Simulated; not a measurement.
**4H silicon carbide: the defect Nb on the Si site**

The numbers are results of PBE, PAW (plane waves to 420 eV), not measurements. The supercell holds 96 host sites (3×2×1 repeats of the orthorhombic cell, which is twice the hexagonal unit cell), with a 2×2×2 shifted k-point sampling for the final energies. Site at the start: the Si(k) site. Charged cells carry a point-charge image correction with potential alignment at far atoms. Dielectric constants: PBE linear response of the host. Host gap at this level: 2.23 eV. Finite-size and sampling errors can reach tenths of an eV here. PBE underestimates the host's gap, which shifts levels and can delocalise carriers. Spin–orbit coupling is left out. Each state is the lowest found from its start.

Formation energies E_f are given with the Fermi level at the valence-band maximum. Chemical conditions: C-rich (Δμ(Si) = -0.41 eV, Δμ(Nb) = -0.86 eV, bounded by Nb5Si3 (I4/mcm); only phases computed here count, gases as isolated molecules at 0 K); Si-rich (Δμ(Si) = 0.00 eV, Δμ(Nb) = -1.10 eV, bounded by Nb5Si3 (I4/mcm); only phases computed here count, gases as isolated molecules at 0 K). Reference phases: Nb: bcc Nb, Si: silicon.

```
charge         moment (μB)  largest move off a lattice site (Å)  image correction with alignment (eV)  E_f, C-rich (eV)  E_f, Si-rich (eV)  above the lowest spin state (eV)
------  ------------------  -----------------------------------  ------------------------------------  ----------------  -----------------  --------------------------------
+2*               quenched                                 0.16                                     –                 –                  –                              0.00
+1      not spin-polarised                                 0.16                                  0.38              2.15               2.80                              0.00
0                      1.0                                 0.23                                  0.00              3.78               4.43                              0.00
−1†                    2.0                                 0.28                                 -0.02                 –                  –                              0.00
−1*     not spin-polarised                                 0.32                                     –                 –                  –                              0.26
```

* At this level the carrier isn't localised at the defect: at charge +2 holes occupy the valence band, and at charge −1 without spin polarisation electrons occupy the conduction band. Such a state is shallow or no state of the defect, and this cell gives it no level.

† Not settled in this cell, so no level is given: charge −1: level within 0.1 eV of a band edge or past it.

Starting moments that weren't kept: charge +2 began with 1 μB and ended with 0.0.

No other site or start that was run ended lower by more than 0.1 eV.

Transition levels above the valence-band maximum: ε(+1/0) = 1.63 eV. On the lower envelope of the bound states, inside the gap: (+1/0) at 1.63 eV.

Flagged in the runs: a host whose relaxation on this sampling wasn't shown to rest, a strain field that reaches the edge of the cell.
